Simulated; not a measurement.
The starting structures come from a database of crystals and need not be the phases stable at ambient conditions.

 Where the default PAW files enter, the runs use the earlier of the program's two default sets.

By LDA and PBEsol, the system below comes out a metal.

Here is the system:

```
BiIn
1.0
    4.85884     0.00000     0.00000
    0.00000     4.85884     0.00000
    0.00000     0.00000     5.17545
In Bi
2 2
Direct
  0.00000   0.50000   0.50486
  0.50000   0.00000   0.49514
  0.50000   0.50000   0.00000
  0.00000   0.00000   0.00000
```

Space group of this cell: P4/nmm. Flat layers of Bi alternate with nearly flat layers of In, close to the CuAu type. This isn't the layered PbO-type structure that InBi has at ambient conditions, though the space group is the same. The cell is taken as given; by PBEsol its mean pressure is -2.6 GPa.

G/A is the ballistic (Sharvin) conductance per area of the perfect crystal, without scattering, on a 20 × 20 mesh across the current and averaged over energies within about 0.1 eV of the Fermi level. The current runs along the normal of the first two printed vectors, the (001) plane. All runs by the program, plane waves and PAW, without spin-orbit coupling; the base is PBEsol.

```
run                                                      mean pressure (GPa)  G/A, both spins (10¹⁵ S/m²)
-------------------------------------------------------  -------------------  ---------------------------
base                                                                    -2.6                         0.60
all lengths scaled by 0.98                                              -0.1                         0.64
all lengths scaled by 1.02                                              -4.4                            …
lda in place of pbesol                                                  -3.8                         0.58
lengths across the current scaled by 0.98, ions clamped                 -1.0                            …
lengths across the current scaled by 1.02, ions clamped                 -3.9                         0.59
lengths along the current scaled by 0.97, ions clamped                  -1.6                            …
lengths along the current scaled by 1.03, ions clamped                  -3.5                         0.59
```

### Question
Fill in the missing entries.

### Answer

- all lengths scaled by 1.02, G/A, both spins (10¹⁵ S/m²): 0.54
- lengths across the current scaled by 0.98, ions clamped, G/A, both spins (10¹⁵ S/m²): 0.63
- lengths along the current scaled by 0.97, ions clamped, G/A, both spins (10¹⁵ S/m²): 0.65
